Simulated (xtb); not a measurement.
xtb 6.7.1, GFN1-xTB: Zr(OH)(NMe2)2(OSiH3) (C[N](C)[Zr]([OH])([O][SiH3])[N](C)C), 26 atoms. The geometry is a generated start, not checked to be a minimum at this level.

```json
{
 "method": "GFN1-xTB",
 "--acc": "1 (default)",
 "--etemp (K)": "300 (default)",
 "detailed input (--input)": "none: ANC optimiser, Lindh (1995) Hessian, microcycle=20, maxdispl=1.0, hlow=0.01 (default)",
 "basis_functions": "84",
 "valence_electrons": "62"
}
```

```xyz
26

Zr     0.4187     0.6354    -0.3592
O      1.7086     1.8946    -0.9775
H      2.4669     2.1454    -0.4353
N      0.6610     0.5518     1.6538
C      1.9190    -0.1058     1.9969
C     -0.4457    -0.1643     2.2777
H      2.1098    -0.0246     3.0815
H      1.9123    -1.1877     1.7442
H      2.7531     0.3801     1.4681
H     -0.5265    -1.2158     1.9182
H     -0.3083    -0.2030     3.3710
H     -1.3823     0.3698     2.0689
N     -1.4914     1.2276    -0.7062
C     -2.3084     0.0688    -1.0499
C     -1.4069     2.1146    -1.8656
H     -3.3405     0.3826    -1.2846
H     -1.9172    -0.4793    -1.9379
H     -2.3500    -0.6220    -0.1967
H     -0.9470     1.6066    -2.7488
H     -2.4118     2.4581    -2.1677
H     -0.8059     2.9953    -1.6008
O      0.6275    -1.1117    -1.1739
Si     1.1467    -2.5770    -0.8495
H      2.5782    -2.5500    -0.4572
H      0.9779    -3.4275    -2.0410
H      0.3622    -3.1619     0.2715
```

Charge 0 and multiplicity 1 are set for this test and not shown to be the ground state.

The structure is relaxed from this start with --opt LEVEL for the levels crude, sloppy, loose, lax, normal, tight, vtight, extreme, once each. Up to the end of the extreme run atoms move by at most 2.0 Å along an axis.

Problem. Choose the cheapest level whose final energy lies within 5 meV of that of extreme.

Solution. tight: 112 cycles against 122, ending 0.048 meV above.

| level | cycles | energy above the extreme run (meV) | gradient norm (eV/Å) |
|---|---|---|---|
| crude | 8 | 52 | 0.41 |
| sloppy | 13 | 32 | 0.20 |
| loose | 19 | 21 | 0.12 |
| lax | 24 | 18 | 0.079 |
| normal | 29 | 16 | 0.024 |
| tight | 112 | 0.048 | 0.0082 |
| vtight | 122 | under 0.01 | 0.0022 |
| extreme | 122 | — | 0.0022 |
